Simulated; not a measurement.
## Worked sum: reaction energy

Consider the reaction energy. Reaction: HfO2 (P2₁/c) + ZrSi2 (Cmcm) → HfSi2 (Cmcm) + ZrO2 (P2₁/c). A negative value means that the right-hand side lies lower.

HfSi2 (Cmcm), 6 atoms in the cell; this is a cell whose start was taken from, or built on, an entry of a structure database, and that this text hasn't matched to a measured one. Conventional cell: a = 3.6822 Å, b = 14.5966 Å, c = 3.6590 Å, α = β = γ = 90.00°.

ZrO2 (P2₁/c), 12 atoms in the cell. Conventional cell: a = 5.189 Å, b = 5.242 Å, c = 5.379 Å, α = 90.00°, β = 99.67°, γ = 90.00°.

HfO2 (P2₁/c), 12 atoms in the cell. Conventional cell: a = 5.162 Å, b = 5.212 Å, c = 5.353 Å, α = 90.00°, β = 99.66°, γ = 90.00°.

ZrSi2 (Cmcm), 6 atoms in the cell; this is a cell whose start was taken from, or built on, an entry of a structure database, and that this text hasn't matched to a measured one. Conventional cell: a = 3.704 Å, b = 14.793 Å, c = 3.679 Å, α = β = γ = 90.00°.

Setting: static, neutral cells (PAW) whose structures rest at the PBE level. The program runs with its PAW set soft_1. A dispersion term (D3(BJ), or D4 for r2SCAN) was computed beside these levels and is taken off wherever the name lacks it. Space groups of crystals are read within 0.01 Å. The runs are scalar-relativistic, without spin-orbit coupling.

Total energies of the cells in eV, at zero smearing width. They compare only within one column; the weights balance every element.

```json
[
 {"cell": "HfSi2 (Cmcm)", "atoms": "6", "weight": "+2", "PBE": "-33991.03053"},
 {"cell": "ZrO2 (P2₁/c)", "atoms": "12", "weight": "+1", "PBE": "-21296.27721"},
 {"cell": "HfO2 (P2₁/c)", "atoms": "12", "weight": "−1", "PBE": "-67450.10545"},
 {"cell": "ZrSi2 (Cmcm)", "atoms": "6", "weight": "−2", "PBE": "-10914.95228"}
]
```

PBE: 2 × (-33991.03053) + (-21296.27721) − (-67450.10545) − 2 × (-10914.95228) = 1.672 eV; dividing by 4 gives 0.42 eV.

What follows from the PBE value: Per mole of the reaction as written, 0.418 eV × 96.485 = 40.3 kJ.
